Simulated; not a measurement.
Given:

```
CELL_PARAMETERS angstrom
      0.03449     3.20765     3.17549
      3.20765     0.03449     3.17549
      3.24214     3.24214     0.00000
ATOMIC_POSITIONS crystal
  Mg 0.75061 0.75061 0.74939
  Mg 0.24939 0.24939 0.25061
  Ge 0.00000 0.00000 0.00000
```

Method: r2SCAN with spin-orbit coupling, rigid bands (plane waves, PAW). Condition of this run: uniaxial stress along [110] of -2 GPa (compression positive) (the target of the relaxation). Geometry: cell and atoms relaxed with r2SCAN, then loaded as said.

Q: Predict the hole conductivity mass (n e² τ/σ) at 300 K, by direction if it differs.

A: 0.42 (x), 0.42 (y), 0.44 (z) mₑ. These values along the cubic axes hide the main anisotropy: the conductivity tensor has a large negative xy term, so holes are much heavier along [110], the axis of the tension, than along the in-plane direction perpendicular to it.

Q: And the band gap?

A: 0.28 eV at this level; semilocal functionals usually fall short of the measured gap.

Rigid bands, one relaxation time for all states, no polarons.
